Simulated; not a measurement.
Start from HfSi₂ (space group Cmcm, No. 63; a = 3.683 Å, b = 14.598 Å, c = 3.658 Å).

Structures relaxed with PBE/PAW, no SOC.

Base:

Simulated powder pattern, Mo Kα, λ = 0.71073 Å (kinematic, ideal powder, no thermal factors, no anomalous dispersion; the 8 strongest lines at most, above 2 %, up to 2θ = 40°):

```tsv
2θ (°)	I/Imax (%)	hkl
11.18	25	(040)
11.42	40	(110)
12.48	62	(021)
15.99	24	(111)
17.85	100	(131)
17.87	32	(150)
20.21	19	(061)
25.59	20	(221)
```

Perturbation: a hydrostatic pressure of 50 GPa.

Problem. Predict the new powder pattern.

Solution. 
Simulated powder pattern, Mo Kα, λ = 0.71073 Å (kinematic, ideal powder, no thermal factors, no anomalous dispersion; the 8 strongest lines at most, above 2 %, up to 2θ = 40°):

```csv
2θ (°),I/Imax (%),hkl
12.23,42,(110)
12.65,19,(040)
13.41,56,(021)
17.04,22,(111)
19.27,100,(131)
19.79,27,(150)
23.76,31,(200)
39.24,24,(331)
```

The indices refer to the base's conventional cell; one index is shown for lines that coincide.

Load acts through the strain it causes; cell and atoms are relaxed under it. Whether these cells are dynamically stable was not tested. Competing high-pressure phases were not computed. All final runs are without spin polarisation.
